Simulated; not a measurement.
**Sr: response to strain**

Consider Sr in the fcc (Cu type) structure (space group Fm-3m, No. 225; a = 5.923 Å). Axes: x, y, z lie along the cube axes.

Strains are applied to the cell and any free atomic positions relax; under biaxial strain the out-of-plane vector relaxes too.

Method: PBEsol (PAW; 420 eV plane waves; no spin-orbit coupling).

Notes on the quantities. pressure: mean of the normal stresses, compression positive; energy relative to the base: free energy F.

```csv
case,pressure,energy relative to the base,volume per atom
base,0.0 GPa,0 meV/atom,51.93 Å³
"biaxial strain −2.50 %, plane normal [111], relaxed out of plane",0.6 GPa,+6.9 meV/atom,49.71 Å³
"biaxial strain −2.08 %, plane normal [111], relaxed out of plane",0.5 GPa,+4.7 meV/atom,50.09 Å³
"biaxial strain −1.67 %, plane normal [111], relaxed out of plane",0.4 GPa,+3.0 meV/atom,50.45 Å³
"biaxial strain −1.25 %, plane normal [111], relaxed out of plane",0.3 GPa,+1.7 meV/atom,50.83 Å³
"biaxial strain −0.83 %, plane normal [111], relaxed out of plane",0.2 GPa,+0.7 meV/atom,51.20 Å³
"biaxial strain −0.42 %, plane normal [111], relaxed out of plane",0.1 GPa,+0.2 meV/atom,51.56 Å³
"biaxial strain +0.42 %, plane normal [111], relaxed out of plane",-0.1 GPa,+0.2 meV/atom,52.31 Å³
"biaxial strain +0.83 %, plane normal [111], relaxed out of plane",-0.2 GPa,+0.7 meV/atom,52.68 Å³
"biaxial strain +1.25 %, plane normal [111], relaxed out of plane",-0.2 GPa,+1.5 meV/atom,53.05 Å³
```

Whether these cells are dynamically stable was not tested.
